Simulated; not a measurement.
Cell and atoms of amorphous Al42O63 on zinc-blende GaAs (110): Atoms 1 to 40 are the crystal's; the lateral cell is the crystal's, and c was relaxed. No test for moments was run.

```xyz
145
Lattice="11.4913 0.0000 0.0000 0.0000 8.1256 0.0000 0.0000 0.0000 22.8327" Properties=species:S:1:pos:R:3 pbc="T T T"
As     1.4578     2.1764     0.3503
As     1.6077     6.3444     0.2877
As     7.3721     1.7809     0.2640
As     7.4076     5.8818     0.1344
As     4.3499     0.0315     2.3948
As     4.3631     4.0907     2.2308
As     9.9900     8.1250     2.4392
As    10.1383     4.0566     2.3232
As     1.5275     1.9847     4.4174
As     1.4352     6.1217     4.4093
As     7.1981     2.0831     4.4687
As     7.2433     6.0717     4.4143
As     4.3756     7.8905     6.4185
As     4.2111     4.0216     6.2606
As    10.0363     0.2159     6.4893
As    10.2474     4.1268     6.3996
As     1.8064     1.9958     8.6190
As     1.4661     6.1604     8.7240
As     7.4215     2.9576     8.6828
As     6.0428     7.1079     8.1166
Ga    11.4099     8.1006     0.4362
Ga     0.0217     4.3261     0.2305
Ga     6.1663     7.8547     0.7768
Ga     5.8785     3.9037     0.2075
Ga     2.9106     2.1025     2.3689
Ga     2.9212     6.1553     2.3922
Ga     8.6095     2.0470     2.3950
Ga     8.6132     6.0088     2.3186
Ga    11.4724     0.0348     4.4106
Ga     0.1088     4.0518     4.3238
Ga     5.8326     8.1115     4.4160
Ga     5.7352     4.0739     4.2945
Ga     2.9478     1.9002     6.4951
Ga     2.7448     6.0214     6.5278
Ga     8.5747     2.3016     6.5475
Ga     8.8904     6.1948     6.2810
Ga     0.1916     0.1526     8.3423
Ga     0.3211     3.9518     8.3747
Ga     4.9094     1.5453     9.0514
Ga     6.0082     4.6804     7.7573
Al     4.8796     6.6610    10.4190
Al     9.7290     6.1637    20.6972
Al     0.2182     6.7166    13.4341
Al     4.0751     4.0227    12.0055
Al     5.9328     7.1507    14.0920
Al     9.9746     4.6832    15.5144
Al     1.9524     6.4053    11.4584
Al     9.6781     3.4737    20.3699
Al    10.0943     7.0530    10.6826
Al     5.0166     3.5696    17.4064
Al     4.6211     0.8439    19.2608
Al     8.6034     0.3847    13.0363
Al     2.4867     3.0915    18.1350
Al     8.0263     4.5426    17.9382
Al     9.0822     4.4038     9.8224
Al     7.5852     2.0032    18.7455
Al     4.4790     5.2552    20.2897
Al     0.3605     7.7722    18.9589
Al     1.3674     3.4912    12.6734
Al     6.7653     7.1497    19.6106
Al     7.6022     5.8020    12.1016
Al     2.5261     7.6383    21.1146
Al     3.5997     1.2601    11.8368
Al    10.7758     2.3584    17.5643
Al     3.9452     5.1157    15.2048
Al    10.4960     1.9622    10.8816
Al     1.3710     0.4858    16.3881
Al     9.1783     0.9019    21.2330
Al     7.1407     0.8966    15.8931
Al     8.8937     3.2740    12.8603
Al     3.2562     2.5337    21.3859
Al     5.3970     6.5367    17.0835
Al     2.9643     6.2186    18.1448
Al     0.1065     4.8704    18.3277
Al    11.2507     1.9089    14.1165
Al     2.9764     7.8678    14.1818
Al     5.8801     2.0401    13.3689
Al     6.9358     4.2049    14.9977
Al     9.1160     7.7635    18.1138
Al     0.6054     2.1450    20.3442
Al     3.1819     2.4499    14.8577
Al    10.0811     7.7252    15.3241
O      4.4867     3.8378    21.4857
O      4.4118     4.8798    18.5349
O      5.7963     6.2832    20.7446
O      9.9999     3.2882    14.2767
O      6.2068     5.8286    11.1221
O      2.9221     0.8769    15.6564
O     10.5336     0.4911     9.9387
O      1.4444     2.6497    14.2621
O      0.1014     6.7626    11.5958
O     11.4549     2.5177    12.2507
O      2.4614     7.9576    12.3351
O      3.7820     0.8409    20.9154
O      6.9976     6.2149    18.0676
O      8.5260     0.4241    14.8624
O      2.9619     6.2686    20.1216
O      4.4362     0.2363    10.6318
O      4.2517     6.5806    14.0081
O      3.9380     3.9295    13.8450
O      8.3645     2.2356    20.3326
O      8.9969     1.7744    11.9388
O      6.6657     0.4059    13.1574
O      1.5165     7.3915    17.7207
O     10.5955     2.0557    21.3051
O      4.4803     7.4866    18.3620
O      1.1973     1.9538    17.6181
O      3.5965     6.2740    16.4560
O      3.4530     3.5286    16.2965
O     11.1908     3.3582    19.2755
O      8.8408     4.9170    19.5835
O      3.5931     5.5490    11.1196
O      5.6119     4.8743    16.0331
O      8.7495     7.1610    11.9051
O     10.1122     7.5994    21.8584
O      4.1281     1.2824    13.6182
O      1.3018     7.3809    14.7378
O      6.6171     3.3795    18.1589
O      8.2865     4.6164    16.0722
O      9.0422     2.9029    17.9152
O     10.5131     0.7361    18.5607
O      6.1906     2.3438    15.4067
O      1.8266     4.7720    18.1230
O      6.0300     7.6498    15.7926
O      2.1712     2.9455    20.0632
O     10.2712     4.6919    21.6433
O      7.8542     0.7117    17.4931
O      7.0258     5.7733    13.8099
O      8.7724     4.5241    11.6305
O      6.3456     0.8024    19.5505
O      2.6844     2.8690    11.6672
O     10.5219     3.3559     9.7780
O     11.1021     6.2389    19.4011
O      8.5816     7.5382    19.9073
O      7.2604     3.2609    13.4763
O     11.1048     1.1376    15.8931
O      4.1076     2.2506    18.3495
O     11.0273     4.1214    16.8033
O      9.8460     6.8281    16.8554
O      9.5023     6.0204     9.4189
O     10.6000     0.2705    13.5702
O      1.1433     0.3898    20.3492
O      5.1856     2.6505    11.7813
O      1.4563     5.2451    12.8445
O     10.3967     6.0554    14.4702
```

Computed with PBE, scalar-relativistic without spin-orbit coupling (plane waves to 420 eV, PAW).

The film was packed at random, melted and quenched on the CHGNet potential while the crystal's atoms were held, annealed with the faces free, and all was then relaxed with DFT. O atoms were pushed apart under 1.9 Å during the dynamics, to hinder bonds among them. The hot cell started wider than the set density and was brought back towards it in steps. It is the lowest in DFT energy of 8 quenches. It is a model cell: composition and starting density were chosen by hand. No dispersion term was used.

Neighbours within As-As 2.78 Å, As-Ga 2.65 Å, As-Al 2.64 Å, As-O 2.22 Å, Ga-Ga 2.68 Å, Ga-Al 2.67 Å, Ga-O 2.26 Å, Al-Al 2.66 Å, Al-O 2.26 Å, O-O 1.58 Å count as bonded. Two cations that share two anions don't count as bonded, nor two that share one unless they lie closer than As-As 2.55 Å, As-Ga 2.58 Å, As-Al 2.57 Å, Ga-Ga 2.61 Å, Ga-Al 2.60 Å, Al-Al 2.59 Å.

Question: Which bonds join crystal and film, and how many per nm² of interface (two interfaces a cell)?

Answer: Ga-O: 6 (3.2 per nm²), As-Al: 4 (2.1 per nm²).

Question: Give the coordination and bond lengths of the film's atoms.

Answer: 
| Quantity | Value |
|---|---|
| Mean coordination of Al by anions | 4.43 (4 with 3, 18 with 4, 18 with 5, 2 with 6); 4 close contacts or bonds to cations besides |
| Mean coordination of O | 3.05 (4 with 2, 52 with 3, 7 with 4) |
| Mean Al-O bond | 1.849 Å (spread 0.087 Å, 186 counted) |
| Bond angle at Al | mean 107.5°, spread 23.2° |
| Bond angle at O | mean 115.2°, spread 15.1° |
